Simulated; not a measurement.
## Effect of isotropic strain +2.00 % on SnTe

Take SnTe in the rock salt structure (space group Fm-3m, No. 225; a = 6.3697 Å) as the base.

Perturbation: an isotropic linear strain of +2.00 %; the atoms relax in the strained cell.

Method: r2SCAN, PAW, 500 eV (no spin-orbit coupling). Settings: 13×13×13 k-points, 0.05 eV Fermi–Dirac smearing.

The volume per atom goes up by 1.98 Å³ to 34.28 Å³ and the space group remains Fm-3m (No. 225). The shortest interatomic distance increases by 0.064 Å to 3.249 Å and the energy grows by 15 meV/atom. The pressure goes from zero to -23.0 kbar and the band gap goes up by 0.17 eV (0.13 eV → 0.30 eV). The gap character is still direct at L and the mean gap deformation potential ΔEg/Δln V amounts to +2.9 eV. The width of the top valence band shrinks by 0.436 eV to 3.53 eV and the electron mass becomes 0.13 mₑ (at L) (base: 0.065 mₑ along k, 0.14 mₑ across (at L)). The hole mass is 0.14 mₑ along k, 0.033 mₑ across (at L) and the valley order (the lowest conduction-band minima on the path, energy above the VBM, named in the base's zone) stays the same, while the energies go from L along ⟨111⟩ 0.13 eV; a point along ⟨110⟩, about 0.6 Å⁻¹ from Γ 0.63 eV; a point along ⟨100⟩, about 0.3 Å⁻¹ from Γ 1.00 eV to L along ⟨111⟩ 0.30 eV; a point along ⟨110⟩, about 0.6 Å⁻¹ from Γ 0.75 eV; a point along ⟨100⟩, about 0.3 Å⁻¹ from Γ 1.06 eV.

Spin-orbit coupling, missing from these runs, inverts the band edges of rock salt SnTe at L. With it, expansion first narrows the inverted gap, so the gap's rise found here, and the sign of its deformation potential, should not be carried over to the real material. Effective masses come from finite differences of ±0.01 Å⁻¹. Along k means along the line from Γ to the band edge. Stability against distortions was not tested.
